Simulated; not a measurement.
**Input and output of a self-consistent single point for BaMg6Mo (P4/mmm, 8 atoms in the cell) (unnamed code)**

Method: PBEsol, PAW files made with PBE (plane waves; the unnamed code).

Input as run:

Unnamed-code input:
```yaml
crystal:
  lattice:
    - [6.77814000, 0.00000000, 0.00000000]
    - [0.00000000, 6.77814000, 0.00000000]
    - [0.00000000, 0.00000000, 4.29517000]
  atoms:
    - { symbol: Ba, position_ang: [0.00000000, 0.00000000, 2.14758500] }
    - { symbol: Mg, position_ang: [0.00000000, 3.38907000, 2.14758500] }
    - { symbol: Mg, position_ang: [3.38907000, 0.00000000, 2.14758500] }
    - { symbol: Mg, position_ang: [4.81349612, 1.96464388, 0.00000000] }
    - { symbol: Mg, position_ang: [1.96464388, 4.81349612, 0.00000000] }
    - { symbol: Mg, position_ang: [4.81349612, 4.81349612, 0.00000000] }
    - { symbol: Mg, position_ang: [1.96464388, 1.96464388, 0.00000000] }
    - { symbol: Mo, position_ang: [3.38907000, 3.38907000, 2.14758500] }
kpoints:
  mp_grid:
    grid: [3, 3, 5]
hamiltonian:
  xc: pbesol
  pseudopotentials:
    paw: { folder: ./paw }
    kind: paw
scf:
  occupations:
    method: fermi_dirac
    width: 0.05 eV
output:
  forces: true
  eigenvalues: true
  stress: true
```

Output, abridged:

```
WARN basis.ecutwfc = 420 eV, the default
WARN dft: RAYON_NUM_THREADS=1 ignored (pool sized by the plan → 1); use --threads N
Pseudopotentials: kind: paw
Pseudopotential: Ba, paw, valence charge 10
Pseudopotential: Mg, paw, valence charge 10
Pseudopotential: Mo, paw, valence charge 14
Crystal: 8 atoms, lattice volume = 197.334 Å³
Basis set: ecut = 420 eV, 3883 PW (Γ), exchange–correlation on 96×96×60 points (8 copies of the dense FFT grid, shifted against one another)
Bands: 51, of which v1, the nominal top of the filled ones, is band 42 counted from 1 (41 counted from 0)
Symmetry: 16 space group operations
Space group: P4/mmm (ITA 123), of the structure as read, at distance tolerance 5.8e-5 Å
k-points: 9 of 45
PAW frozen core: Ba, regenerated for the run's functional, and the local potential with it
PAW frozen core: Mg, regenerated for the run's functional, and the local potential with it
PAW frozen core: Mo, regenerated for the run's functional, and the local potential with it
Initial density: superposition of atomic densities (chi_scale 0.1, normalization cell, long waves kept (reshape's long-wave potential 0.02 eV rms))
Initial wavefunctions: pseudopotential atomic-orbital guess
Eigensolver: davidson
Functional: x = pbesol(κ = 0.804, μ = 0.12345679012345678), c = pbesol(β = 0.046)
SCF iter   1: F=—  HF=-22246.105138 eV  |F-HF|=—  |Δ(HF+E_count)|=         —  Δρ=1.23e-1  dr2=1.43e2  ethr=3.10e-3  ⟨swp⟩=11.0  Hψ=2357  notcnv=0  defer=1
all-band conjugate gradients solve this SCF's bands
preconditioner: auto → Kerker (q_TF=auto, 2.366 Å⁻¹)
SCF iter   2: F=—  HF=-22231.221583 eV  |F-HF|=—  |Δ(HF+E_count)|=    1.49e1  Δρ=4.51e-2  dr2=1.10e1  ethr=3.10e-3  ⟨swp⟩=5.0  Hψ=1467  notcnv=0  defer=13
preconditioner: auto → Resta (q_TF=auto, 2.366 Å⁻¹)
SCF iter   3: F=—  HF=-22230.493186 eV  |F-HF|=—  |Δ(HF+E_count)|=   7.28e-1  Δρ=1.70e-2  dr2=1.10e0  ethr=3.10e-3  ⟨swp⟩=3.3  Hψ=757  notcnv=0  defer=13
SCF iter   4: F=—  HF=-22230.414737 eV  |F-HF|=—  |Δ(HF+E_count)|=   7.84e-2  Δρ=9.47e-3  dr2=4.64e-1  ethr=1.31e-3  ⟨swp⟩=2.8  Hψ=633  notcnv=0  defer=13
SCF iter   5: F=—  HF=-22230.370978 eV  |F-HF|=—  |Δ(HF+E_count)|=   4.38e-2  Δρ=2.47e-3  dr2=2.52e-2  ethr=5.53e-4  ⟨swp⟩=2.1  Hψ=517  notcnv=0  defer=13
SCF iter   6: F=—  HF=-22230.368518 eV  |F-HF|=—  |Δ(HF+E_count)|=   2.46e-3  Δρ=5.69e-4  dr2=9.22e-4  ethr=3.01e-5  ⟨swp⟩=2.0  Hψ=638  notcnv=0  defer=13
SCF iter   7: F=—  HF=-22230.368370 eV  |F-HF|=—  |Δ(HF+E_count)|=   1.47e-4  Δρ=3.56e-4  dr2=7.37e-4  ethr=1.10e-6  ⟨swp⟩=2.0  Hψ=517  notcnv=0  defer=13
SCF iter   8: F=—  HF=-22230.368305 eV  |F-HF|=—  |Δ(HF+E_count)|=   6.53e-5  Δρ=7.65e-5  dr2=3.25e-5  ethr=8.78e-7  ⟨swp⟩=1.4  Hψ=451  notcnv=0  defer=13
SCF iter   9: F=—  HF=-22230.368195 eV  |F-HF|=—  |Δ(HF+E_count)|=   1.10e-4  Δρ=1.58e-5  dr2=1.32e-6  ethr=3.86e-8  ⟨swp⟩=2.0  Hψ=521  notcnv=0  defer=13
SCF iter  10: F=-22230.368195 eV  HF=-22230.368195 eV  |F-HF|=7.72e-8  |Δ(HF+E_count)|=   1.39e-7  Δρ=3.51e-6  dr2=8.12e-8  ethr=1.19e-10  ⟨swp⟩=11.9  Hψ=2318  notcnv=0
SCF 1 converged in 10 iterations: F = -22230.368195 eV  dr2 = 8.12e-8
SCF converged after 10 iterations
Free energy (F): -22230.368195 eV
Harris-Foulkes:  -22230.368195 eV  (|F-HF|=7.72e-8)
Internal energy: -22230.315755 eV  (E = F + TS)
E sigma→0 (E₀):  -22230.341975 eV
Entropy (-TS):   -0.052440 eV (-6.555 meV/atom)
Fermi energy:    7.047224 eV
--- Per-component energies (eV) ---
  E_band       = -2320.104466
  E_kinetic    = 993.716107
  E_local      = -12334.464380  (includes V_loc(G=0)·N_el)
  E_nonlocal   = 1424.979874
  E_hartree    = 4299.446990
  E_xc         = -522.716726
  E_vxc        = -543.072118  (∫ρ·V_xc dr)
  E_paw        = -10005.390098  (= ΣΔE_a)
  E_vpaw       = -460.170681  (= ΣTr[D̂ρ^β])
  E_aug_tail   = -0.000838  (compensation charges beyond the density's cutoff)
  E_ewald      = -6086.600595
  E_core_change = 0.713911  (= ΣΔE_core)
  E_smearing   = -0.052440  (= −TS)
  E_closure    = 0.000000  (closes the sum)
  Σ components = -22230.368195   (vs F -22230.368195, Δ=0.00e0)
--- Forces (eV/Å), atoms counted from 1 ---
  atom   1  Ba    -0.00000000     0.00000000     0.00000000
  atom   2  Mg    -0.00000000     0.00000000     0.00000000
  atom   3  Mg    -0.00000000    -0.00000000     0.00000000
  atom   4  Mg    -0.01166368     0.01166368    -0.00000000
  atom   5  Mg     0.01166368    -0.01166368     0.00000000
  atom   6  Mg    -0.01166368    -0.01166368     0.00000000
  atom   7  Mg     0.01166368     0.01166368    -0.00000000
  atom   8  Mo    -0.00000000    -0.00000000     0.00000000
  max |Σ_I F_I| component: 1.21e-17 eV/Å
--- Stress (GPa, compression-positive) ---
       -1.151085      -0.000000       0.000000
       -0.000000      -1.151085       0.000000
        0.000000       0.000000      -1.834436
  P = ⅓ Tr σ = -1.3789 GPa (-13.789 kbar)
  The stress holds the Pulay correction. Without it, at fixed plane waves, as pw.x and ABINIT print it: P = -1.3857 GPa
--- Band table (eV; the first three rows and the last of 9) ---
  k-point 0: bands = ["-68.4095", "-68.4095", "-67.9001", "-67.8977", "-67.8977", "-67.8953", "-53.1051", "-35.4031", "-35.4031", "-35.3646", "-35.3645", "-35.2892", "-35.2892", "-34.8860", "-34.8750", "-34.8750", "-34.8583", "-34.8535", "-34.8360", [...]
  k-point 1: bands = ["-68.4095", "-68.4095", "-67.9001", "-67.8977", "-67.8977", "-67.8953", "-53.1051", "-35.4031", "-35.4031", "-35.3647", "-35.3647", "-35.2891", "-35.2891", "-34.8859", "-34.8750", "-34.8750", "-34.8584", "-34.8535", "-34.8360", [...]
  k-point 2: bands = ["-68.4095", "-68.4095", "-67.9001", "-67.8977", "-67.8977", "-67.8953", "-53.1050", "-35.4031", "-35.4031", "-35.3650", "-35.3648", "-35.2891", "-35.2891", "-34.8858", "-34.8751", "-34.8751", "-34.8587", "-34.8535", "-34.8359", [...]
  k-point 8: bands = ["-68.4095", "-68.4095", "-67.9001", "-67.8977", "-67.8977", "-67.8953", "-53.1050", "-35.4032", "-35.4031", "-35.3649", "-35.3649", "-35.2892", "-35.2890", "-34.8853", "-34.8747", "-34.8747", "-34.8582", "-34.8540", "-34.8362", [...]
```

The run converged in 10 iterations.

The starting cell comes from a database of computed structures (which also holds hypothetical and non-ambient phases and stackings), without a prior relaxation at this level. Spin polarisation is off. The unnamed code's pressure includes its estimate of the finite-basis (Pulay) stress.
